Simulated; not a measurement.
Base system: Y3Si5 (space group P-62m, No. 189; a = 6.502 Å, c = 4.151 Å; a hypothetical phase, not in the database extracts checked).

Levels (PAW): PBEsol (420 eV, without spin-orbit coupling); r2SCAN (500 eV, no spin-orbit coupling).

The geometry is relaxed with PBEsol.

```
Item              Result
---------------  -------
PBEsol pressure  0.0 GPa
```

With r2SCAN at the same geometry, the pressure goes from zero to 3.1 GPa.

Single points use the geometry relaxed with PBEsol. Their cutoffs differ, which shifts pressures a little. Stability against distortions was not tested. All final runs are without spin polarisation. An odd electron count without spin: Y3Si5.
